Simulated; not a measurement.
**N on the 1x1 (110) surface of bcc Ta, one in a 1x1 cell, started at the site 'bridge Ta-Ta (span 3.3 Å)'**

Method: PBE (plane waves to 420 eV, PAW).

Model: 5-atom slab, 6.8 Å thick at the start under the adsorbate (thin: gaps and levels are the slab's own), 10x10x1 mesh, Fermi-Dirac 0.1 eV, dipole correction, 2 atoms held, the rest relaxed; symmetry of the start imposed; no spin, no spin-orbit, no U, no dispersion correction. At the end it is bonded to 4 Ta. In PBE this state lies 0.43 eV over the lowest of the starts that converged ('hollow Ta-Ta-Ta').

The adsorption energy against ½ N2(g) comes out as -1.30 eV and the work function of the top face is 6.21 eV. The change of the work function comes out as 1.44 eV, the change of the step from the bottom to the top vacuum level, against the clean slab is 1.45 eV and the energy released by relaxation is 3.10 eV. The height of the binding atom over the mean of the host atoms within 0.3 Å of the top one comes out as 0.995 Å and the shortest distances from the binding atom to different Ta atoms of the cell, each counted once without its further periodic images, are 1.93 Å (top layer), 3.47 Å (second layer) and 6.02 Å (third layer). The largest move of a host atom is 0.20 Å and the cost is very roughly 50 core-seconds.

A negative adsorption energy means that the adsorbate is more stable on the surface than in its reference.
